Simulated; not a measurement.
Start of a relaxation of Pb-slab on PtS2 (a run towards one local minimum of the spacing) (PtS2 octahedral (1T); facing atoms over hollows or bridges; layers strained to one cell):

```yaml
crystal:
  lattice:
    - [3.54132, 0.00000, 0.00000]
    - [-1.77066, 3.06688, 0.00000]
    - [0.00000, 0.00000, 31.95100]
  atoms:
    - { symbol: S, position: [0.66667, 0.33333, 0.28168] }
    - { symbol: Pt, position: [0.00000, 0.00000, 0.32018] }
    - { symbol: S, position: [0.33333, 0.66667, 0.35867] }
    - { symbol: Pb, position: [0.00000, 0.00000, 0.44944] }
    - { symbol: Pb, position: [0.33333, 0.66667, 0.53906] }
    - { symbol: Pb, position: [0.66667, 0.33333, 0.62869] }
    - { symbol: Pb, position: [0.00000, 0.00000, 0.71832] }
```

These are PBE+D3(BJ) (plane waves to 420 eV, PAW) values and carry that method's errors. No spin–orbit coupling. Its k-point mesh 15×15×1, Fermi–Dirac width 0.05 eV. A dipole correction is on.

Held fixed: the whole cell; x and y of atoms 6, 7 are held; free forces relaxed under 0.012 eV/Å.

What does it relax into, and how much energy is released?

The energy falls by 0.016 eV, and the end has space group P3m1, which the start had and the run cannot lower; the largest move of an atom within the cell is 0.101 Å (Pb7).

```yaml
crystal:
  lattice:
    - [3.54132, 0.00000, 0.00000]
    - [-1.77066, 3.06688, 0.00000]
    - [0.00000, 0.00000, 31.95100]
  atoms:
    - { symbol: S, position: [0.66667, 0.33333, 0.28264] }
    - { symbol: Pt, position: [0.00000, 0.00000, 0.32174] }
    - { symbol: S, position: [0.33333, 0.66667, 0.36088] }
    - { symbol: Pb, position: [0.00000, 0.00000, 0.45010] }
    - { symbol: Pb, position: [0.33333, 0.66667, 0.53741] }
    - { symbol: Pb, position: [0.66667, 0.33333, 0.62812] }
    - { symbol: Pb, position: [0.00000, 0.00000, 0.71516] }
```
